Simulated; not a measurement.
# Mg2Si, response to strain

Consider Mg2Si (space group Fm-3m, No. 225; a = 6.3255 Å). Axes: x, y, z lie along the cube axes.

Strains are applied to the cell and any free atomic positions relax; under biaxial strain the out-of-plane vector relaxes too; under stress the whole cell relaxes.

Levels (PAW, earlier PAW set): PBEsol (420 eV, spin-orbit coupling left out); r2SCAN (500 eV, without spin-orbit coupling); PBEsol+SOC (420 eV, with spin-orbit coupling); HSE06 (420 eV, scalar-relativistic without spin-orbit coupling); HSE06+SOC (420 eV, spin-orbit coupling included).

Band gaps by level, all at the geometries relaxed with PBEsol:

```json
[
 {"case": "base", "PBEsol": "0.12 eV", "r2SCAN": "0.44 eV", "HSE06": "0.56 eV", "PBEsol+SOC": "0.11 eV", "HSE06+SOC": "0.55 eV"},
 {"case": "biaxial strain −3.77 %, plane normal [111], relaxed out of plane", "PBEsol": "zero", "r2SCAN": "0.12 eV", "HSE06": "–", "PBEsol+SOC": "zero", "HSE06+SOC": "–"},
 {"case": "biaxial strain −0.74 %, plane normal [111], relaxed out of plane", "PBEsol": "0.08 eV", "r2SCAN": "0.40 eV", "HSE06": "0.52 eV", "PBEsol+SOC": "0.07 eV", "HSE06+SOC": "0.50 eV"},
 {"case": "biaxial strain −0.73 %, plane normal [111], relaxed out of plane", "PBEsol": "0.08 eV", "r2SCAN": "0.40 eV", "HSE06": "0.52 eV", "PBEsol+SOC": "0.07 eV", "HSE06+SOC": "0.51 eV"},
 {"case": "isotropic strain +5.53 %", "PBEsol": "0.19 eV", "r2SCAN": "___", "HSE06": "0.59 eV", "PBEsol+SOC": "0.17 eV", "HSE06+SOC": "0.58 eV"},
 {"case": "uniaxial stress, 2 GPa tension along x", "PBEsol": "0.07 eV", "r2SCAN": "___", "HSE06": "0.50 eV", "PBEsol+SOC": "0.06 eV", "HSE06+SOC": "0.49 eV"}
]
```

Problem. What belongs in the blanks?

Solution. 
- isotropic strain +5.53 %, r2SCAN: 0.53 eV
- uniaxial stress, 2 GPa tension along x, r2SCAN: 0.39 eV

Single points use the geometry relaxed with PBEsol. HSE06 gaps are upper bounds (no full band path). Differences between runs with and without spin-orbit coupling are approximate. Stability under load was not tested beyond the relaxation. The runs without spin-orbit coupling are not spin-polarised. A zero or small gap of Mg2Si can be the functional's error rather than a property of the material.
